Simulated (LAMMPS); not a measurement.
MD of Si (diamond structure) with 25 % of Si sites Ge at zero pressure over temperature, 1728 atoms; each row names its start.

All values are model results, not measurements: classical MD, pair style tersoff, file SiCGe.tersoff (SiCGe.tersoff-Si(D)-Ge) (LAMMPS).

```
T (K), start                                                 state                    volume                  enthalpy  first peak of g(r), Ge-Si  coordination number of Ge by Si
-------------  ---------------------------------------------------  ------------------------  ------------------------  -------------------------  -------------------------------
300, crystal                   crystal; no diffusion seen in 30 ps  20.7693 ± 0.0003 Å³/atom  -4.3515 ± 0.0001 eV/atom         2.39 Å, height 8.7         2.98 (counted to 3.10 Å)
1100, crystal                  crystal; no diffusion seen in 30 ps    21.115 ± 0.001 Å³/atom  -4.1375 ± 0.0003 eV/atom         2.40 Å, height 4.5         2.97 (counted to 3.06 Å)
1490, melt     slow or partial motion within 60 ps, no clear phase      20.93 ± 0.06 Å³/atom    -3.730 ± 0.004 eV/atom         2.44 Å, height 3.3         3.20 (counted to 2.94 Å)
1800, melt     slow or partial motion within 60 ps, no clear phase      21.31 ± 0.06 Å³/atom    -3.647 ± 0.006 eV/atom         2.44 Å, height 3.1         3.08 (counted to 2.94 Å)
2200, melt                                                  liquid      21.10 ± 0.02 Å³/atom    -3.479 ± 0.002 eV/atom         2.46 Å, height 2.7         3.24 (counted to 2.94 Å)
```

Caution (rows 300, crystal; 1100, crystal): the random arrangement on this lattice is imposed, and need not be a phase that exists in equilibrium.

Caution (rows 1100, crystal; 2200, melt): a run this short can hold a crystal over, or a liquid under, the potential's own melting point, which these runs don't give.

Caution (rows 1490, melt; 1800, melt): enthalpy drifts during the constant-pressure average: a transition or slow ageing; fluctuation values are void.

States go by the mean squared displacement: a species diffuses where it passes 1.5 Å², still rises and gives D over 1e-6 cm²/s; a crystal has left its structure where atoms lie 0.35 Å off their sites on average or a cubic box changes its shape by 3 %, or the axial ratios of another lie 8 % off the starting cell's, which the potential's own relaxation can also do.

The ± values are statistical; the model's systematic error is not in them.
